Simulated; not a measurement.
Consider a 32-atom cell of (Ru,W) built as hexagonal close-packed but turned into a distorted body-centred cubic arrangement by a pre-relaxation with a learned potential (CHGNet), site fractions Ru 0.125, W 0.875, short-range order 0.00 among the nearest mixed sites of the hexagonal close-packed cell as built (0 is random, a negative value favours unlike neighbours), space group P-1 at the end. The start of the PBE relaxation, after that pre-relaxation:

```xyz
32
Lattice="1.5927 -6.7237 -4.5037 -1.5945 6.7341 -4.5208 7.8911 2.2392 4.5122" Properties=species:S:1:pos:R:3 pbc="T T T"
W      1.5995    -1.1221    -3.3737
W      0.0193     1.1297    -3.3848
W      1.6070    -5.6128    -3.3798
W      3.1365     5.6132    -3.3881
W      3.1455     1.1434    -3.3718
Ru     3.1526     1.0975     1.1129
Ru     1.5744     3.3963    -3.3948
W      3.1777    -3.3678    -3.3809
W     -0.0017     5.6095    -3.3946
W      7.9117    -1.1235     1.1351
W      6.3026     1.1288     1.1270
W      4.7052     3.3865    -3.3795
W      4.7076     3.3627     1.1234
W      4.7225    -1.1139    -3.3782
W      6.3144     5.6011     1.1211
W      6.2948     1.1345    -3.3821
Ru     3.1635    -1.0964    -1.1108
W      1.5850     1.1220    -1.1306
W      1.5918     1.1255    -5.6442
W      4.7023     5.6055    -1.1339
W      4.7233     1.1257    -1.1241
W      4.7148     1.1337    -5.6488
Ru     3.1472     3.3389    -1.1239
W      4.7311    -3.3548    -1.1208
W      3.1688    -1.1319    -5.6507
W      0.0139     3.3725    -5.6421
W      7.9046     1.1116     3.3873
W      6.2983     3.3733    -1.1276
W      7.8882    -3.3598    -1.1245
W      6.3017    -1.1098    -1.1218
W      1.6090    -3.3749    -5.6429
W      7.9106     1.1163    -1.1282
```

These are PBE (plane waves to 420 eV, PAW) values and carry that method's errors. Scalar-relativistic, without spin–orbit coupling; the runs are not spin-polarised; with elements this heavy it can move edges by tenths of an eV. Its k-point mesh 5×5×5, Fermi–Dirac width 0.05 eV.

Problem. Predict the alloy's volume and bond lengths.

Solution. 
| Quantity | Result |
|---|---|
| volume per atom | 15.92 Å³ |
| W–W bonds (within 1.22 times the sum of covalent radii) | 2.930 Å on average, from 2.681 to 3.229 (172) |
| Ru–W bonds (within 1.22 times the sum of covalent radii) | 2.915 Å on average, from 2.660 to 3.251 (48) |
| Ru–Ru bonds (within 1.22 times the sum of covalent radii) | 2.973 Å on average, from 2.960 to 3.001 (4) |
| check of the structure type | not passed, as the cell is no longer hexagonal close-packed but close to body-centred cubic (the W–W and Ru–W bonds span its first and second neighbours): over a tenth of the atoms count other neighbours than the ideal type within 1.2 times their shortest bond (scaled by covalent radii), so no mixing enthalpy is given |
